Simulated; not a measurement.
**Effect of biaxial strain +4.28 %, plane normal [001], relaxed out of plane on BaNi2As2**

Consider BaNi$_{2}$As$_{2}$ (space group I4/mmm, No. 139; a = 4.055 Å, c = 11.714 Å; non-magnetic; a cell from a computed database, its experimental status unchecked). Axes: x, y, z lie along a, b, c of the conventional cell.

One thing is altered: biaxial strain +4.28 %, plane normal [001], relaxed out of plane (Cartesian); in-plane vectors clamped, the third vector and the atoms free.

All numbers come from PBEsol (PAW; 420 eV plane waves; spin-orbit coupling left out). Γ-centred 16×16×16 mesh, Fermi–Dirac width 0.05 eV.

* **Volume per atom**: 19.68 Å³ (base 19.26 Å³)
* **Shortest interatomic distance**: 2.360 Å (base 2.330 Å)
* **Energy relative to the base (free energy F)**: +17 meV/atom
* **Pressure (mean of the normal stresses, compression positive)**: -2.4 GPa (base 0.0 GPa)
* **Band gap**: zero (base zero)
* **Out-of-plane strain**: -6.05 % (rough)

Without a gap, meshes like the base's 16×16×16 leave anisotropic stresses uncertain by several tenths of a GPa, and small strain energies with them. No phonon test of stability was made. Parallel starting moments on Ni vanished in the base. The final runs are not spin-polarised, and the strained cell was not tested for magnetism.
